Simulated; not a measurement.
**What pressure 30 GPa does to PbS**

Base system: PbS in the rock salt structure (space group Fm-3m, No. 225; a = 5.9747 Å).

It is then changed as follows: cell and atoms relaxed at a pressure of 30 GPa.

Calculations: r2SCAN (PAW, no spin-orbit coupling). Γ-centred 10×10×10 mesh, Fermi–Dirac width 0.05 eV.

Volume per atom: 20.02 Å³ (base 26.66 Å³)
Density: 9.92 g/cm³ (base 7.45 g/cm³)
Lattice parameter a: 5.430 Å (base 5.975 Å)
Shortest interatomic distance: 2.715 Å (base 2.987 Å)
Enthalpy H = E + PV relative to the base's energy: +4.23 eV/atom
Band gap: at most 0.20 eV (the smallest separation at the k-points sampled, on the line L–W; the bands look inverted or crossing there, so the gap may be zero between these points) (base 0.69 eV)

Final structure:

```xyz
2
Lattice="0.0000 2.7152 2.7152 2.7152 0.0000 2.7152 2.7152 2.7152 0.0000" Properties=species:S:1:pos:R:3 pbc="T T T"
Pb     0.0000     0.0000     0.0000
S      2.7152     2.7152     2.7152
```

With Pb present, leaving out spin-orbit coupling can change the band edges. Load acts through the strain it causes; cell and atoms are relaxed under it. No phonon test of stability was made. Competing high-pressure phases were not computed: real PbS leaves the rock salt structure well below 30 GPa, so the compressed cell is hypothetical. A zero or small gap of PbS under pressure 30 GPa can be the functional's error rather than a property of the material.
